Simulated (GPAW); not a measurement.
Troubleshooting GPAW: a failed run on a bilayer of one WS2 and one WSe2 layer, with vacuum along c (overall formula WSeS, P3m1, 6 atoms in the cell). The aim is a self-consistent single point with DFT LDA (Perdew-Wang 92), plane waves, GPAW PAW datasets LDA (gpaw-data 1.0.1).

Cell that was meant: a = 3.2089 Å, b = 3.2089 Å, c = 22.5001 Å, α = 90.00°, β = 90.00°, γ = 120.00°.

Part of the input:

```python
              pbc=True)

calc = GPAW(mode={'name': 'pw', 'ecut': 550},
            xc='AM05',
            kpts={'size': (6, 6, 1), 'gamma': True},
            occupations={'name': 'fermi-dirac', 'width': 0.02},
            nbands=-6,
```

Log, with long lists cut:

```
Input parameters:
  convergence: {bands: -4,
                forces: 0.001}
  kpts: {gamma: True,
         size: (6, 6, 1)}
  maxiter: 100
  mode: {ecut: 550,
         name: pw}
  nbands: -6
  occupations: {name: fermi-dirac,
                width: 0.02}
  symmetry: {symmorphic: False,
             tolerance: 0.0005}
  xc: AM05

Traceback (most recent call last):
   [... frames left out ...]
FileNotFoundError: Could not find required PAW dataset file "W.AM05".

You need to set the GPAW_SETUP_PATH environment variable to point to
the directories where PAW dataset and basis files are stored.  See
https://gpaw.readthedocs.io/install.html#install-paw-datasets
for details.
```

Question: Read the log: what does the program object to, and what is the fix?

Answer: The fault is a functional for which no datasets are installed. The program looks for atomic datasets under the functional's name. To fix it, return to the functional that was meant, or generate datasets for the new one. The program stopped before any SCF iteration.

The sound input it was made from differs as follows (other fixes are possible):
```diff
-            xc='AM05',
+            xc='LDA',
```

With that input, the run converged in 35 iterations: free energy E − TS (from the program's reference atoms) -47.6827 eV; top of the valence band (on the code's own zero) 2.39 eV; gap on the k-point mesh 0.87 eV; pressure -0.36 GPa (averaged over the whole cell with its vacuum, so not a bulk pressure); largest force (vector length) 0.291 eV/Å (DFT LDA (Perdew-Wang 92), plane waves, GPAW PAW datasets LDA (gpaw-data 1.0.1)).

On the sound input: the starting cell comes from a database of computed structures (which also holds hypothetical and non-ambient phases and stackings), without a prior relaxation at this level. Its lattice was rescaled by a random factor within 2.5 % of one. Spin-orbit coupling is off.
